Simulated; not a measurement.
Cost and result by functional for the surface energy of the (21-30) surface of hexagonal (lonsdaleite) Si in its 1x1 cell, outermost plane spacing 0.42 Å in the ideal cut, in the program (plane waves, PAW). Single points on the PBE structure, on one kind of machine; costs are rough ratios of the slab run's core time (references not counted) to the cheapest single point. r2SCAN's cost holds its higher cutoff (500 against 420 eV). Differences are taken against r2SCAN for comparison alone: no measured value is at hand, so the table doesn't rank accuracy.

Slab: 40 atoms, 11.8 Å thick at the start; k 4x3x1, smearing 0.025 eV, dipole-corrected; all atoms relaxed; symmetry of the start imposed; no spin, no spin-orbit, no U. These notes are the PBE run's.

| functional | relative cost | surface energy (J/m²) | less r2SCAN (J/m²) |
|---|---|---|---|
| RPBE | 1 | 1.29 | -0.21 |
| PBEsol | 1 | 1.45 | -0.05 |
| LDA | 1 | 1.48 | -0.01 |
| r2SCAN | 3 | 1.50 | 0.00 |
| PBE (the relaxed run's value) | – | 1.36 | -0.13 |

The values span 0.21 J/m², while the single points' costs differ by a factor of roughly 3. Differences are of unrounded values.

The program is a code for electronic structure.
